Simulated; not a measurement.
A structure of GaN-ML on GaN-ML on GaN-ML on GaN-ML (facing Ga atop Ga and N atop N, which symmetry holds and which is mostly a maximum against sliding; GaN-ML a predicted or substrate-bound sheet, here free) off equilibrium:

```xyz
8
Lattice="3.2070 0.0000 0.0000 -1.6035 2.7774 0.0000 0.0000 0.0000 28.0500" Properties=species:S:1:pos:R:3 pbc="T T T"
Ga     0.0000     1.8516     9.0000
N      1.6035     0.9258     9.0000
Ga     0.0000     1.8516    12.3500
N      1.6035     0.9258    12.3500
Ga     0.0000     1.8516    15.7000
N      1.6035     0.9258    15.7000
Ga     0.0000     1.8516    19.0500
N      1.6035     0.9258    19.0500
```

Level of theory: PBE+D3(BJ) (plane waves to 420 eV, PAW). No spin–orbit coupling. Its k-point mesh 12×12×1, Fermi–Dirac width 0.01 eV. A dipole correction is on.

### Question
What forces act on the atoms (eV/Å, in the order given)?

### Answer
```tsv
atom	Fx	Fy	Fz
Ga1	0.000	0.000	-0.128
N2	0.000	0.000	-0.225
Ga3	0.000	0.000	0.007
N4	0.000	0.000	0.000
Ga5	0.000	0.000	-0.007
N6	0.000	0.000	0.000
Ga7	0.000	0.000	0.128
N8	0.000	0.000	0.225
```
